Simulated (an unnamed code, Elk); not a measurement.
An unnamed-code input for a self-consistent single point of NiGePd (P4/nmm, 6 atoms in the cell) (DFT, LDA (PW92), plane waves, PAW files made with PBE):

Unnamed-code input:
```yaml
# NiGePd
crystal:
  lattice:
    - [3.667211, 0.000000, 0.000000]
    - [0.000000, 3.667211, 0.000000]
    - [0.000000, 0.000000, 6.315771]
  atoms:
    - { symbol: Ni, position: [0.500000, 0.500000, 0.000000] }
    - { symbol: Ni, position: [0.000000, 0.000000, 0.000000] }
    - { symbol: Ge, position: [0.500000, 0.000000, 0.244010] }
    - { symbol: Ge, position: [0.000000, 0.500000, 0.755990] }
    - { symbol: Pd, position: [0.500000, 0.000000, 0.639750] }
    - { symbol: Pd, position: [0.000000, 0.500000, 0.360250] }
basis:
  ecutwfc: 30.9 Ry
kpoints:
  mp_grid: { grid: [6, 6, 4] }
hamiltonian:
  xc: lda
  pseudopotentials: { paw: { folder: ./paw }, kind: paw }
scf:
  occupations: { method: gaussian, width: 0.0073 Ry }
output:
  forces: true
  eigenvalues: true
  stress: true
```

Problem. Give the Elk input for the same structure, mesh, smearing and functional.

Solution. This is the input that was run; spellings and numerical settings could be chosen otherwise.

```
tasks
  0

stype
  0

swidth
  0.00367493

maxscl
  100

avec
    6.9300244312    0.0000000000    0.0000000000
    0.0000000000    6.9300244312    0.0000000000
    0.0000000000    0.0000000000   11.9350774559

sppath
  'species/'

atoms
  3
  'Ni.in'
  2
  0.5000000000  0.5000000000  0.0000000000    0.0 0.0 0.0
  0.0000000000  0.0000000000  0.0000000000    0.0 0.0 0.0
  'Ge.in'
  2
  0.5000000000  0.0000000000  0.2440100000    0.0 0.0 0.0
  0.0000000000  0.5000000000  0.7559900000    0.0 0.0 0.0
  'Pd.in'
  2
  0.5000000000  0.0000000000  0.6397500000    0.0 0.0 0.0
  0.0000000000  0.5000000000  0.3602500000    0.0 0.0 0.0

ngridk
  6 6 4
```

Basis, cutoffs, solver keys and any potentials are the target program's own. This input uses DFT, LDA (PW92), all-electron FP-LAPW, Elk's shipped species files, default APW+lo basis. LDA parametrisations can differ slightly between programs. The width in Ry is rounded to four decimals.

The starting cell comes from a database of computed structures (which also holds hypothetical and non-ambient phases and stackings), without a prior relaxation at this level. Its lattice was rescaled by a random factor within 2.5 % of one.
